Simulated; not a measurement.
Starting geometry of a relaxation of a model of amorphous alumina (Al₃₂O₄₇), as a machine-learned potential (CHGNet) left it. It is a model cell: composition and starting density were chosen by hand, and all elements were melted together. Formal charges leave 2 electrons over.

```yaml
crystal:
  lattice:
    - [9.84742, 0.00000, 0.00000]
    - [0.00000, 9.84742, 0.00000]
    - [0.00000, 0.00000, 9.84742]
  atoms:
    - { symbol: Al, position: [0.00089, 0.46448, 0.22695] }
    - { symbol: Al, position: [0.80284, 0.82349, 0.91467] }
    - { symbol: Al, position: [0.10412, 0.70091, 0.00665] }
    - { symbol: Al, position: [0.69942, 0.88831, 0.65781] }
    - { symbol: Al, position: [0.38436, 0.33934, 0.36470] }
    - { symbol: Al, position: [0.44334, 0.77571, 0.53425] }
    - { symbol: Al, position: [0.68304, 0.12477, 0.89750] }
    - { symbol: Al, position: [0.06340, 0.50541, 0.49805] }
    - { symbol: Al, position: [0.63338, 0.88945, 0.18296] }
    - { symbol: Al, position: [0.48982, 0.33933, 0.91401] }
    - { symbol: Al, position: [0.25939, 0.25110, 0.58713] }
    - { symbol: Al, position: [0.97408, 0.08657, 0.61306] }
    - { symbol: Al, position: [0.49001, 0.51323, 0.62987] }
    - { symbol: Al, position: [0.58883, 0.61555, 0.04508] }
    - { symbol: Al, position: [0.18044, 0.22027, 0.03857] }
    - { symbol: Al, position: [0.09451, 0.94883, 0.85317] }
    - { symbol: Al, position: [0.97665, 0.81394, 0.55151] }
    - { symbol: Al, position: [0.22026, 0.45911, 0.80423] }
    - { symbol: Al, position: [0.50868, 0.07837, 0.46220] }
    - { symbol: Al, position: [0.85932, 0.51957, 0.99634] }
    - { symbol: Al, position: [0.89895, 0.08354, 0.08016] }
    - { symbol: Al, position: [0.31165, 0.90786, 0.07315] }
    - { symbol: Al, position: [0.72315, 0.29647, 0.11788] }
    - { symbol: Al, position: [0.05279, 0.24101, 0.34768] }
    - { symbol: Al, position: [0.48962, 0.62755, 0.32352] }
    - { symbol: Al, position: [0.68964, 0.27680, 0.64624] }
    - { symbol: Al, position: [0.18472, 0.74024, 0.31834] }
    - { symbol: Al, position: [0.43517, 0.13747, 0.13512] }
    - { symbol: Al, position: [0.97454, 0.28356, 0.81480] }
    - { symbol: Al, position: [0.81555, 0.56903, 0.69187] }
    - { symbol: Al, position: [0.34511, 0.72750, 0.84081] }
    - { symbol: Al, position: [0.78520, 0.07856, 0.39087] }
    - { symbol: O, position: [0.94996, 0.62986, 0.57910] }
    - { symbol: O, position: [0.64432, 0.97571, 0.33808] }
    - { symbol: O, position: [0.07384, 0.29186, 0.17403] }
    - { symbol: O, position: [0.82755, 0.43711, 0.15542] }
    - { symbol: O, position: [0.46572, 0.70819, 0.96278] }
    - { symbol: O, position: [0.83044, 0.21809, 0.96545] }
    - { symbol: O, position: [0.35837, 0.75418, 0.37339] }
    - { symbol: O, position: [0.21371, 0.28259, 0.41046] }
    - { symbol: O, position: [0.47974, 0.95223, 0.11372] }
    - { symbol: O, position: [0.54405, 0.91469, 0.57768] }
    - { symbol: O, position: [0.36059, 0.27091, 0.02011] }
    - { symbol: O, position: [0.61123, 0.43585, 0.01310] }
    - { symbol: O, position: [0.10385, 0.19108, 0.68583] }
    - { symbol: O, position: [0.38745, 0.68266, 0.67510] }
    - { symbol: O, position: [0.60070, 0.70764, 0.20491] }
    - { symbol: O, position: [0.76675, 0.73799, 0.73690] }
    - { symbol: O, position: [0.96324, 0.11525, 0.43561] }
    - { symbol: O, position: [0.71643, 0.96658, 0.82146] }
    - { symbol: O, position: [0.42875, 0.47678, 0.26359] }
    - { symbol: O, position: [0.19970, 0.62445, 0.87481] }
    - { symbol: O, position: [0.40367, 0.44789, 0.79718] }
    - { symbol: O, position: [0.78091, 0.93485, 0.07070] }
    - { symbol: O, position: [0.96180, 0.39121, 0.39834] }
    - { symbol: O, position: [0.36463, 0.10896, 0.56321] }
    - { symbol: O, position: [0.26305, 0.88787, 0.89347] }
    - { symbol: O, position: [0.85123, 0.20458, 0.69780] }
    - { symbol: O, position: [0.41835, 0.37595, 0.53910] }
    - { symbol: O, position: [0.12503, 0.34111, 0.90515] }
    - { symbol: O, position: [0.55135, 0.63233, 0.49249] }
    - { symbol: O, position: [0.12086, 0.57183, 0.33475] }
    - { symbol: O, position: [0.04442, 0.92767, 0.68264] }
    - { symbol: O, position: [0.75516, 0.66481, 0.98808] }
    - { symbol: O, position: [0.04837, 0.08502, 0.96697] }
    - { symbol: O, position: [0.25779, 0.07221, 0.12532] }
    - { symbol: O, position: [0.66683, 0.17420, 0.50148] }
    - { symbol: O, position: [0.46298, 0.18610, 0.30750] }
    - { symbol: O, position: [0.58766, 0.23414, 0.79250] }
    - { symbol: O, position: [0.01466, 0.56902, 0.07596] }
    - { symbol: O, position: [0.16597, 0.44211, 0.63325] }
    - { symbol: O, position: [0.07592, 0.83529, 0.41293] }
    - { symbol: O, position: [0.83259, 0.93626, 0.54530] }
    - { symbol: O, position: [0.67410, 0.45888, 0.65168] }
    - { symbol: O, position: [0.98897, 0.81735, 0.92759] }
    - { symbol: O, position: [0.89078, 0.46233, 0.82494] }
    - { symbol: O, position: [0.81881, 0.16607, 0.22471] }
    - { symbol: O, position: [0.59828, 0.17619, 0.05252] }
    - { symbol: O, position: [0.20219, 0.77816, 0.13855] }
```

The numbers are results of PBE, scalar-relativistic without spin-orbit coupling (plane waves to 420 eV, PAW), not measurements. Sampling: the zone centre alone; Fermi-Dirac width 0.02 eV; no spin polarisation. The cell is held.

Bonds are counted up to Al-Al 2.66 Å, Al-O 2.22 Å, O-O 1.58 Å. Two cations that share two anions don't count as bonded, nor two that share one unless they lie closer than Al-Al 2.59 Å.

What does the relaxation do?

The energy falls by 10 meV/atom in 22 steps, and the largest force component goes from 0.36 to 0.020 eV/Å. The calculation finished and met its thresholds. A later point on a denser mesh shows stress components of up to 3.1 GPa. Mean coordination at one set of cut-offs (metal atoms count anions alone where O, N, F or Cl are present): Al 4.34 to 4.22, O 2.96 to 2.87.

How do the atoms move (Å, apart from the cell's own change and a common shift)?


| atom | dx | dy | dz |
|---|---|---|---|
| Al21 | 0.25 | -0.90 | 0.70 |
| O45 | 0.56 | 0.09 | -0.08 |
| Al23 | 0.34 | -0.38 | 0.18 |
| Al12 | 0.41 | 0.32 | 0.14 |
| O65 | 0.09 | 0.30 | -0.41 |
| Al29 | -0.14 | 0.03 | 0.43 |
| Al11 | 0.30 | -0.23 | -0.24 |
| Al20 | -0.43 | -0.03 | 0.10 |
| O56 | 0.12 | -0.29 | -0.27 |
| O77 | 0.23 | -0.24 | 0.20 |
| O44 | -0.04 | 0.28 | -0.25 |
| O71 | -0.03 | 0.35 | -0.12 |
| O58 | 0.30 | 0.20 | 0.04 |
| O73 | -0.09 | -0.27 | -0.21 |
| O72 | 0.22 | -0.03 | 0.23 |
| Al32 | 0.16 | -0.19 | 0.21 |
| O70 | -0.31 | 0.06 | 0.02 |
| O37 | -0.23 | 0.20 | 0.08 |
| Al14 | -0.18 | 0.16 | -0.05 |
| O67 | 0.15 | -0.13 | 0.15 |
| Al19 | 0.18 | -0.04 | -0.14 |
| O64 | -0.15 | 0.15 | 0.09 |
| O54 | -0.22 | 0.05 | -0.06 |
| O49 | 0.15 | 0.00 | 0.18 |
| O63 | -0.15 | 0.17 | 0.03 |
| O36 | -0.16 | -0.12 | 0.11 |
| Al7 | 0.10 | -0.07 | 0.19 |
| O76 | -0.15 | 0.07 | 0.13 |
| Al26 | 0.17 | -0.06 | 0.12 |
| O40 | 0.07 | -0.09 | -0.13 |
| O59 | 0.03 | -0.14 | -0.10 |
| Al18 | -0.09 | 0.03 | -0.14 |
| O51 | -0.10 | 0.06 | -0.12 |
| O69 | 0.13 | -0.06 | 0.10 |
| O78 | 0.07 | 0.07 | 0.13 |
| O60 | -0.03 | 0.16 | 0.00 |
| Al3 | -0.15 | -0.05 | 0.02 |
| Al8 | -0.10 | 0.11 | -0.07 |
| O50 | 0.12 | 0.07 | -0.08 |
| O61 | -0.11 | -0.12 | -0.02 |
| O62 | -0.11 | 0.06 | -0.09 |
| Al31 | -0.15 | 0.04 | -0.03 |
| O33 | -0.15 | 0.04 | -0.03 |
| O53 | -0.05 | -0.09 | -0.11 |
| Al5 | 0.00 | 0.03 | -0.15 |
| O68 | 0.10 | 0.08 | -0.07 |
| O48 | -0.12 | -0.03 | 0.06 |
| O47 | -0.13 | 0.05 | 0.01 |
| O42 | 0.06 | -0.11 | -0.04 |
| O57 | -0.08 | 0.05 | -0.07 |
| Al13 | -0.05 | -0.11 | -0.03 |
| Al15 | -0.01 | 0.03 | -0.10 |
| O35 | 0.05 | 0.09 | -0.04 |
| O38 | 0.00 | 0.08 | 0.07 |
| Al9 | -0.10 | 0.02 | 0.01 |
| Al16 | -0.07 | 0.07 | 0.01 |
| O66 | -0.04 | 0.01 | -0.09 |
| O52 | -0.10 | 0.00 | 0.01 |
| Al22 | -0.03 | -0.02 | -0.08 |
| O75 | -0.07 | 0.06 | 0.00 |
| O43 | 0.04 | -0.01 | -0.07 |
| Al10 | 0.07 | 0.04 | -0.03 |
| O41 | -0.06 | 0.06 | -0.01 |
| Al1 | -0.07 | -0.01 | -0.05 |
| Al30 | -0.06 | 0.00 | 0.06 |
| Al25 | -0.08 | 0.00 | -0.01 |
| Al2 | -0.06 | 0.03 | -0.03 |
| O74 | -0.01 | -0.06 | -0.01 |
| O34 | 0.01 | 0.05 | -0.03 |
| Al17 | 0.00 | 0.04 | 0.05 |
| O79 | -0.04 | -0.02 | -0.04 |
| Al24 | 0.00 | -0.03 | -0.05 |
| Al4 | 0.03 | -0.03 | -0.03 |
| Al28 | 0.00 | 0.03 | -0.04 |
| Al6 | -0.03 | -0.03 | 0.01 |
| O46 | 0.00 | 0.01 | 0.04 |
| Al27 | -0.01 | 0.03 | -0.02 |
| O55 | 0.01 | -0.02 | -0.02 |
| O39 | -0.01 | 0.02 | -0.01 |
